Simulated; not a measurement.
Consider the strain energy of Sn, cell A over cell B. The value is E(A) − E(B), in meV per atom.

A: Sn (hypothetical tetragonal form, I4₁/amd, with a shape between those of grey and white tin, so not white tin itself), 2 atoms in the cell, strained: lattice held at the given values, k-point mesh 13×13×13 on the run's own vectors.
```
CELL_PARAMETERS angstrom
      4.35847     0.00000     0.00000
     -1.07265     4.22442     0.00000
     -1.64291    -2.11221     3.44031
ATOMIC_POSITIONS crystal
  Sn 0.00000 0.00000 0.00000
  Sn 0.25000 0.75000 0.50000
```

B: Sn (grey tin, Fd-3m), 2 atoms in the cell, strained: lattice held at the given values, k-point mesh 12×12×14 on the run's own vectors.
```
Sn
1.0
    4.58868     0.00000     0.00000
    0.00000     4.58868     0.00000
   -2.29434    -2.29434     3.24469
Sn
2
Direct
  0.00000   0.00000   0.00000
  0.25000   0.75000   0.50000
```

All numbers come from an electronic-structure code, plane waves with PAW, its PAW set soft_1, cutoff 420 eV, 500 eV for r2SCAN. The structures are at rest with PBE, within the held lattices; other levels are single points on them. Neutral cells; Fermi-Dirac smearing of at most 0.10 eV in the solids, energies taken to zero width. The lattices are those relaxed with PBE or held as stated, so at other levels the solids can be strained, which adds to the spread. A dispersion term (D3(BJ), or D4 for r2SCAN) was computed beside these levels and is taken off wherever the name lacks it. No zero-point or thermal terms. Spin-orbit coupling is left out. No phonons were computed, so the higher form may be unstable once its symmetry is let go.

What is the computed value (PBE)?

147 meV/atom for A less B, so Sn (grey tin, Fd-3m) (B) lies lower.

How does the value move with the functional?


```tsv
Method	value (meV/atom)	less PBE
r2SCAN	148	1
```

The levels span only 1 meV/atom, too little to tell them apart.
